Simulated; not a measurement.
Base system: MoSe$_{2}$ in the 2H-MoS2 type structure (space group P6_3/mmc, No. 194; layered, stacked along the Cartesian z axis).

```yaml
crystal:
  lattice:
    - [3.27711, 0.00000, 0.00000]
    - [-1.63855, 2.83806, 0.00000]
    - [0.00000, 0.00000, 12.73180]
  atoms:
    - { symbol: Mo, position: [0.33333, 0.66667, 0.25000] }
    - { symbol: Mo, position: [0.66667, 0.33333, 0.75000] }
    - { symbol: Se, position: [0.33333, 0.66667, 0.61852] }
    - { symbol: Se, position: [0.66667, 0.33333, 0.11852] }
    - { symbol: Se, position: [0.66667, 0.33333, 0.38148] }
    - { symbol: Se, position: [0.33333, 0.66667, 0.88148] }
```

Calculations: PBE-D3(BJ)/PAW, without spin-orbit coupling.

Before the change:

```
Item       Result
--------  -------
Band gap  0.74 eV
```

Modification: a free-standing slab of 2 layers (6 atoms, 3 a layer) is cut normal to the stacking axis, with 15 Å of vacuum and the in-plane cell relaxed.

Task: What happens to the hole mass and band gap?

Result: The hole mass (in plane) amounts to 1.3 mₑ (at Γ); the band gap goes up by 0.36 eV (0.74 eV → 1.10 eV).

Masses are band curvatures over ±0.01 Å⁻¹ around the edge. Gaps are read on the SCF mesh and a high-symmetry path. No phonon test of stability was made.
